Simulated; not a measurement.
Structure of amorphous Hf₁₈O₃₃N₂ (periodic cell):

```yaml
crystal:
  lattice:
    - [8.73119, 0.31150, -0.12877]
    - [0.31150, 8.98921, -0.13628]
    - [-0.12877, -0.13628, 8.70997]
  atoms:
    - { symbol: Hf, position: [0.72502, 0.03899, 0.41333] }
    - { symbol: Hf, position: [0.99363, 0.28334, 0.33344] }
    - { symbol: Hf, position: [0.30931, 0.41983, 0.15143] }
    - { symbol: Hf, position: [0.28358, 0.72248, 0.89203] }
    - { symbol: Hf, position: [0.90764, 0.83413, 0.89096] }
    - { symbol: Hf, position: [0.04209, 0.89979, 0.54735] }
    - { symbol: Hf, position: [0.06327, 0.70010, 0.25526] }
    - { symbol: Hf, position: [0.95161, 0.46817, 0.98989] }
    - { symbol: Hf, position: [0.17660, 0.06773, 0.06467] }
    - { symbol: Hf, position: [0.43620, 0.33336, 0.71554] }
    - { symbol: Hf, position: [0.60358, 0.21940, 0.06852] }
    - { symbol: Hf, position: [0.42304, 0.72093, 0.48150] }
    - { symbol: Hf, position: [0.05561, 0.49323, 0.63283] }
    - { symbol: Hf, position: [0.51293, 0.97196, 0.76249] }
    - { symbol: Hf, position: [0.63712, 0.77475, 0.13404] }
    - { symbol: Hf, position: [0.33022, 0.10659, 0.42696] }
    - { symbol: Hf, position: [0.85129, 0.17412, 0.77227] }
    - { symbol: Hf, position: [0.65059, 0.42750, 0.40855] }
    - { symbol: O, position: [0.61940, 0.99403, 0.20147] }
    - { symbol: O, position: [0.85657, 0.69533, 0.07934] }
    - { symbol: O, position: [0.11659, 0.84545, 0.07274] }
    - { symbol: O, position: [0.61039, 0.66802, 0.34481] }
    - { symbol: O, position: [0.00865, 0.33298, 0.78991] }
    - { symbol: O, position: [0.77102, 0.22253, 0.27439] }
    - { symbol: O, position: [0.54182, 0.40677, 0.20247] }
    - { symbol: O, position: [0.18439, 0.32494, 0.46929] }
    - { symbol: O, position: [0.89125, 0.87451, 0.35114] }
    - { symbol: O, position: [0.77785, 0.33804, 0.99022] }
    - { symbol: O, position: [0.45944, 0.68291, 0.04040] }
    - { symbol: O, position: [0.28548, 0.59772, 0.31458] }
    - { symbol: O, position: [0.92566, 0.12937, 0.53063] }
    - { symbol: O, position: [0.10933, 0.84143, 0.76336] }
    - { symbol: O, position: [0.96826, 0.49712, 0.24260] }
    - { symbol: O, position: [0.55689, 0.22998, 0.48231] }
    - { symbol: O, position: [0.82447, 0.94385, 0.68870] }
    - { symbol: O, position: [0.67135, 0.87354, 0.92131] }
    - { symbol: O, position: [0.10417, 0.29615, 0.09617] }
    - { symbol: O, position: [0.53756, 0.94303, 0.51117] }
    - { symbol: O, position: [0.33784, 0.14092, 0.66633] }
    - { symbol: O, position: [0.35132, 0.97229, 0.93256] }
    - { symbol: O, position: [0.42783, 0.76476, 0.71415] }
    - { symbol: O, position: [0.86358, 0.41753, 0.50556] }
    - { symbol: O, position: [0.95931, 0.06281, 0.94379] }
    - { symbol: O, position: [0.26242, 0.52164, 0.74250] }
    - { symbol: O, position: [0.36867, 0.17950, 0.19787] }
    - { symbol: O, position: [0.51140, 0.50270, 0.57479] }
    - { symbol: O, position: [0.11708, 0.08706, 0.28836] }
    - { symbol: O, position: [0.93070, 0.61531, 0.80095] }
    - { symbol: O, position: [0.04690, 0.67458, 0.49724] }
    - { symbol: O, position: [0.41120, 0.34241, 0.95191] }
    - { symbol: O, position: [0.16532, 0.57079, 0.03231] }
    - { symbol: N, position: [0.25006, 0.88991, 0.44431] }
    - { symbol: N, position: [0.61677, 0.17850, 0.81151] }
```

Methods: PBE, scalar-relativistic without spin-orbit coupling; r2SCAN, scalar-relativistic without spin-orbit coupling; HSE06, scalar-relativistic without spin-orbit coupling. Neutral PBE cell: relaxed on the zone centre alone, then pressure and energy on a 2×2×2 Γ-centred mesh; Fermi-Dirac width 0.02 eV; no spin polarisation. Exact exchange is cut at the faces of this 9 Å cell, which leaves hybrid gaps a finite-size error.

The cell was made by melting and quenching with the CHGNet potential and then relaxed with DFT. O and N atoms were pushed apart during the dynamics, to hinder bonds among them. The hot cell started wider than the set density and was brought back towards it in steps. It is the lowest in DFT energy of 2 quenches. It is a model cell: composition and starting density were chosen by hand, and all elements were melted together. No dispersion term was used. Cooling ran many orders faster than in experiment, which tends to leave more defects and strain. A cell of this size samples the disorder only roughly. The volume was held where the preparation left it and the shape relaxed.

**Question.** Give the pressure and the spacing of the highest filled and lowest empty levels.

**Answer.** 
```yaml
Pressure on a 2×2×2 Γ-centred mesh: -17.3 kbar
Largest force and stress component on that mesh (the relaxation ran on the zone centre alone): 0.10 eV/Å and 1.8 GPa
Level gap on a 2×2×2 Γ-centred mesh (PBE): 3.16 eV
Level gap at the zone centre (PBE): 3.16 eV
Level gap at the zone centre (r2SCAN): 3.55 eV
Level gap at the zone centre (HSE06): 4.49 eV
Distance between the nearest levels spread over more than a fifth of the atoms or a third of the atoms of their main element (six at least) (PBE, zone centre): 3.50 eV
```

**Question.** At PBE and the zone centre, how localised are the states just below and above the Fermi level (participation number: the atoms over which a state spreads)?

**Answer.** The highest filled state is spread over 3.8 atoms' worth, largest on N52, with weights by element (charge in smoothed Voronoi cells) N 0.50, O 0.37, Hf 0.13. The lowest empty state is spread over 21.6 atoms' worth, largest on Hf11, with weights by element (charge in smoothed Voronoi cells) Hf 0.61, O 0.34, N 0.05.

At PBE the levels at the filled edge of the gap are localised (band-tail or defect states), and the nearest spread-out levels lie 3.5 eV apart at the zone centre.

Neighbours within Hf-Hf 3.34 Å, Hf-O 2.56 Å, Hf-N 2.71 Å, O-O 1.58 Å, O-N 1.64 Å, N-N 1.70 Å count as bonded. Two cations that share two anions don't count as bonded, nor two that share one unless they lie closer than Hf-Hf 3.25 Å.

Added carriers, by the program with PBE, scalar-relativistic without spin-orbit coupling on the zone centre alone. Charged cells keep the cell fixed and stand in a uniform background, with no image correction, at a width of 0.01 eV; where the count is odd the moment is locked at 1 μB, unless the neutral cell bore moments. Each starts from the undistorted neutral geometry alone. PBE's self-interaction favours spread-out carriers, so it can miss traps that a hybrid finds.

**Question.** What happens at PBE when the cell takes an extra electron and the atoms relax?

**Answer.** Relaxation lowers the charged cell by 0.18 eV. The largest moves are N53 0.23 Å, Hf10 0.18 Å, O36 0.15 Å, O46 0.11 Å. The level that holds the added charge spreads over 9.6 atoms' worth, most on Hf10 (weight 0.24): a partly localised carrier. No bond crosses its cut-off with a change of over 0.15 Å (metal-metal contacts aside). Made neutral again at that geometry, the cell lies +0.56 eV from the neutral start.

**Question.** What happens at PBE when the cell takes a hole and the atoms relax?

**Answer.** Relaxation lowers the charged cell by 0.51 eV. The largest moves are N52 0.23 Å, Hf16 0.16 Å, O47 0.14 Å, Hf7 0.12 Å. The level that was emptied spreads over 3.1 atoms' worth, most on N52 (weight 0.54): a localised (trapped) carrier, which neighbours of that atom can share. No bond crosses its cut-off with a change of over 0.15 Å (metal-metal contacts aside). Made neutral again at that geometry, the cell lies +0.68 eV from the neutral start.
